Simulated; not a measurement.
Data:

End structure of the (100) surface of kesterite Cu2ZnSnS4 in its 1x1 cell (cut with top plane 2 Cu + Sn + Zn, bottom plane 4 S), relaxed from an ideal cut (the real face may reconstruct), with unlike faces, outermost plane spacing 1.28 Å in the ideal cut, from a spin-polarised start (in the relaxation 1 Cu–Sn, 1 Sn–Zn, 1 S–S bonds formed):

```
CELL_PARAMETERS angstrom
      5.46900     0.00000     0.00000
      0.00000    10.93043     0.00000
      0.00000     0.00000    28.50000
ATOMIC_POSITIONS crystal
  S  0.75108 0.13100 0.28276
  S  0.34973 0.81270 0.29173
  S  0.27703 0.37031 0.28817
  S  0.63724 0.68458 0.29592
  Cu 0.46647 0.50729 0.32997
  Cu 0.97546 0.75063 0.33748
  Sn 0.52470 0.00271 0.33406
  Zn 0.00675 0.25094 0.32869
  S  0.23969 0.63138 0.38158
  S  0.72656 0.37829 0.37732
  S  0.77774 0.88064 0.38909
  S  0.24500 0.12838 0.38401
  Cu 0.01457 0.01130 0.43327
  Cu 0.50063 0.25391 0.42697
  Sn 0.98637 0.49675 0.43049
  Zn 0.50023 0.75491 0.43021
  S  0.75591 0.13723 0.47518
  S  0.23822 0.87556 0.47829
  S  0.26343 0.37095 0.47945
  S  0.73817 0.63140 0.48150
  Cu 0.49810 0.50115 0.52555
  Cu 0.99610 0.75441 0.52550
  Sn 0.50038 0.00841 0.52737
  Zn 0.99941 0.25205 0.52718
  S  0.25620 0.63251 0.56911
  S  0.72771 0.37260 0.57327
  S  0.77067 0.87673 0.57546
  S  0.23815 0.13423 0.57934
  Cu 0.98893 0.00492 0.62623
  Cu 0.49070 0.26368 0.62572
  Sn 0.01849 0.49266 0.62150
  Zn 0.49025 0.75833 0.61878
  S  0.73458 0.12788 0.67069
  S  0.27171 0.88707 0.66861
  S  0.21238 0.34931 0.68018
  S  0.73182 0.62737 0.67020
  Cu 0.49561 0.47951 0.68746
  Cu 0.00015 0.75970 0.68864
  Sn 0.49979 0.01161 0.73513
  Zn 0.10391 0.14503 0.71024
```

Slab: 40 atoms, Cu10S20Sn5Zn5, 12.4 Å thick at the start; k 5x3x1, smearing 0.025 eV, dipole-corrected; all atoms relaxed; no symmetry held; spin-polarised from one start with parallel moments (other orders not tried), ending with about 1.9 μB a cell, a value that depends on the mesh; orders that need a larger cell were not tried, no spin-orbit, no U. Its gap by band count is narrow, 0.05 eV on this mesh, and the smearing reaches across it.

Task: Predict the surface energy (mean of two unlike faces) from the program with PBE.

Result: 0.87 J/m^2
